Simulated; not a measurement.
Layered BN under load (a stacking of flat hexagonal sheets, space group Fmm2, with the sheets normal to y, so that x lies in their plane), r2SCAN+D4, rigid bands. Condition of this run: hydrostatic pressure 2 GPa (the target of the relaxation). Band gap 3.74 eV, N_c = 1.43e19 cm⁻³ and N_v = 4.92e19 cm⁻³ at 300 K, conductivity masses along x (a = (0.00, 3.18, 2.16) Å; b = (1.25, 0.00, 2.16) Å; c = (1.25, 3.18, 0.00) Å) of 2.18 mₑ (electrons) and 0.886 mₑ (holes). Take k_BT = 0.02585 eV.

Task: A slab of it, cut across the sheets, is 5 nm thick, with its normal along the direction named. Estimate the confinement energies in an infinite well.

Result: ħ²π²/(2m t²) = 0.376 eV·nm²/(m/mₑ × t²) gives 6.90 meV for electrons and 17.0 meV for holes, so the gap would widen to about 3.76 eV. Finite barriers and nonparabolic bands lower this, and with several valleys or bands the heaviest mass along the normal sets the lowest level, not this average.

Task: Find the intrinsic carrier density and the intrinsic Fermi level.

Result: n_i = √(N_c N_v) exp(−E_g/2k_BT) = 2.65e19 × exp(−72.33) = 1.0e-12 cm⁻³. The level lies (k_BT/2) ln(N_v/N_c) = 16 meV from mid-gap (positive towards the conduction band). Each 0.1 eV added to the gap lowers n_i by a factor of 6.9.

Task: What thermal injection velocity √(2k_BT/πm) limits a ballistic channel along the direction named?

Result: 3.64e6 cm/s for electrons and 5.72e6 cm/s for holes, a ratio of √(m_h/m_e) = 0.638, for dilute carriers.

Rigid bands with the computed gap, which r2SCAN tends to put too low, so that the true intrinsic density would be far smaller; masses take one relaxation time for all states. Spin-orbit coupling is left out. Geometry: cell and atoms relaxed with r2SCAN+D4.
